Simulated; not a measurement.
Functionals compared on the (110) surface of alpha cristobalite (a metastable polymorph) in its 1x1 cell (cut with top plane 2 O, bottom plane 2 O), outermost plane spacing 0.28 Å in the ideal cut, in the program (plane waves, PAW). The structure was relaxed with PBE; the other rows are single points on it, each with its references at the same level. Cutoff 420 eV (500 eV for r2SCAN). Ionisation potential less electron affinity is the bulk band gap; PBE's edges come from a band calculation, the others move with the bulk's levels on the slab's mesh. HSE06 used the coarser mesh 2x2x1.

Slab: 42 atoms, O28Si14, 12.0 Å thick at the start; k 4x4x1, smearing 0.025 eV, dipole-corrected; all atoms relaxed; held to the start's symmetry, so lower structures may exist; no spin, no spin-orbit, no U. These notes are the PBE run's.

A dash marks a value that is undefined for that row or was read on another mesh.

```tsv
functional	surface energy (J/m²)	ionisation potential (eV)	electron affinity (eV)	gap of the slab on its k-mesh (eV)	highest filled level below the top vacuum level (eV)	rough cost of the single point
PBE	2.77	8.98	3.47	2.59	7.43	–
LDA	3.11	9.22	3.92	2.42	7.62	roughly 4 core-minutes
PBEsol	2.90	9.00	3.51	2.55	7.41	very roughly 4 core-minutes
RPBE	2.62	8.92	3.23	2.64	7.37	about 3 core-minutes (a rough figure)
r2SCAN	3.12	9.50	3.36	3.11	7.76	around 8 core-minutes (rough)
HSE06	3.04	10.33	3.04	–	–	roughly 70 core-minutes
```

The program is a code for electronic structure.
